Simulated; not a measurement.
## Si vacancy + C vacancy + Sb interstitial in 4H silicon carbide

Method: PBE, PAW (plane waves to 420 eV). A 3×3×1 supercell of 72 sites was used; the energies come from a 2×2×2 Γ-centred sampling of its zone. Site at the start: a built cluster, 1.9 Å across. Energies of charged states are corrected for periodic images (point charge plus alignment at distant sites). Dielectric constants: PBE linear response of the host. Host gap at this level: 2.22 eV. These values are not converged in cell size to better than tenths of an eV. PBE underestimates the host's gap, which shifts levels and can delocalise carriers. Spin–orbit coupling is left out, which can matter for antimony. Each state is the lowest found from its start.

In every state the antimony ends near the emptied silicon site (0.3 to 0.6 Å from it), next to the carbon vacancy. The relaxed defect is thus an off-centre antimony on a silicon site beside a carbon vacancy, and the name describes the start. The moves in the table leave the antimony out.

```csv
charge,moment (μB),point group,largest move off a lattice site (Å),image correction with alignment (eV),above the lowest spin state (eV)
+2†,fractional,–,0.19,1.00,0.00
+1†,fractional,–,0.13,0.33,0.00
+1†,not spin-polarised,–,0.13,0.33,0.00
0†,fractional,–,0.12,0.00,0.00
−1,not spin-polarised,Cs,0.20,0.03,0.00
−1†,fractional,–,0.16,0.03,0.02
```

† Not settled in this cell, so no level is given: charge +2: fractional moment, carriers not clearly localised; charge +1: fractional moment, carriers not clearly localised; charge 0: fractional moment, a level filled in part.

Point groups are those of the whole cell at tolerances of 0.03 and 0.1 Å ("near" where only the looser one holds); none is given for unsettled states.

Starting moments that weren't kept: charge +2 began with 1 μB and ended with 0.5; charge +1 began with 2 μB and ended with 0.2; charge 0 began with 1 μB and ended with 0.3; charge −1 began with 2 μB and ended with 0.5.

Flagged in the runs: a host whose relaxation on this sampling wasn't shown to rest, a strain field that reaches the edge of the cell.
